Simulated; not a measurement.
A structure of PtSe2 on PtSe2 (PtSe2 octahedral (1T); facing atoms over hollows or bridges) off equilibrium:

```
CELL_PARAMETERS angstrom
      3.70673     0.00000     0.00000
     -1.85337     3.21013     0.00000
      0.00000     0.00000    26.34000
ATOMIC_POSITIONS crystal
  Se 0.66667 0.33333 0.34169
  Pt 0.00000 0.00000 0.39142
  Se 0.33333 0.66667 0.44115
  Se 0.66667 0.33333 0.55885
  Pt 0.00000 0.00000 0.60858
  Se 0.33333 0.66667 0.65831
```

Computed with PBE+D3(BJ) (plane waves to 420 eV, PAW). Spin–orbit coupling is left out. Its k-point mesh 9×9×1, Fermi–Dirac width 0.01 eV. A dipole correction is on.

Q: What forces act on the atoms (eV/Å, in the order given)?

A: 
```tsv
atom	Fx	Fy	Fz
Se1	0.000	0.000	-0.201
Pt2	0.000	0.000	0.151
Se3	0.000	0.000	0.212
Se4	0.000	0.000	-0.212
Pt5	0.000	0.000	-0.152
Se6	0.000	0.000	0.201
```
